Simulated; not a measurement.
Start of a relaxation of Si0.125Ge0.875 (zinc blende type, (001) cell of 16 atoms) strained to Si (held in plane at the lattice of Si; the alloy is one fixed pattern in a 16-atom cell, repeated, and so ordered):

```xyz
16
Lattice="7.7381 0.0000 0.0000 0.0000 7.7381 0.0000 0.0000 0.0000 5.8985" Properties=species:S:1:pos:R:3 pbc="T T T"
Ge     0.0000     0.0000     0.0000
Ge     0.0000     3.8690     0.0000
Ge     3.8690     0.0000     0.0000
Ge     3.8690     3.8690     0.0000
Si     1.9345     0.0000     1.4746
Ge     1.9345     3.8690     1.4746
Ge     5.8036     0.0000     1.4746
Ge     5.8036     3.8690     1.4746
Si     1.9345     1.9345     2.9493
Ge     1.9345     5.8036     2.9493
Ge     5.8036     1.9345     2.9493
Ge     5.8036     5.8036     2.9493
Ge     0.0000     1.9345     4.4239
Ge     0.0000     5.8036     4.4239
Ge     3.8690     1.9345     4.4239
Ge     3.8690     5.8036     4.4239
```

Calculation: PBE (plane waves to 420 eV, PAW). No spin–orbit coupling. Its k-point mesh 4×4×5, Fermi–Dirac width 0.01 eV.

Held fixed: cell quantities a, b, angles; free forces relaxed under 0.015 eV/Å.

**Question.** What does it relax into, and how much energy is released?

**Answer.** The energy falls by 0.087 eV, and the end has space group P2/m, which the start had and the run cannot lower.

```xyz
16
Lattice="7.7381 0.0000 0.0000 0.0000 7.7381 0.0000 0.0000 0.0000 5.8839" Properties=species:S:1:pos:R:3 pbc="T T T"
Ge     0.0415     0.0115     0.0268
Ge     0.0170     3.8579    -0.0086
Ge     3.8275     0.0115     0.0268
Ge     3.8520     3.8579    -0.0086
Si     1.9345     0.0306     1.4958
Ge     1.9345     3.8372     1.4985
Ge     5.8036     0.0056     1.4625
Ge     5.8036     3.8634     1.4624
Si     1.9345     1.9039     2.9171
Ge     1.9345     5.8354     2.9144
Ge     5.8036     1.9289     2.9505
Ge     5.8036     5.8092     2.9505
Ge     0.0415     1.9230     4.3862
Ge     0.0170     5.8147     4.4215
Ge     3.8275     1.9230     4.3862
Ge     3.8520     5.8147     4.4215
```
